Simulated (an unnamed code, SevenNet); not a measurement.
For LaSi2 (I4₁/amd, No. 141), the machine-learned potential SevenNet-0 (trained on PBE and PBE+U data) gives:

| Property | Value |
|---|---|
| equilibrium lattice constant a | 4.290 Å |
| lattice parameter c | 14.109 Å |

Question: What does PBE-D4 (plane waves, PAW; the unnamed code) give for the same quantities?

Answer: 
- lattice constant a: 4.267 Å (shrinks by 0.5 %)
- lattice parameter c: 13.835 Å (falls by 1.9 %)

Changes are worked out from the printed values.

Unless a cell is named, each level is at its own relaxed cell (SevenNet-0 21.64, PBE-D4 21.00 Å³/atom).

The unnamed code's density-functional and Hartree–Fock values are scalar-relativistic unless marked +SOC, with PAW data made under PBE.
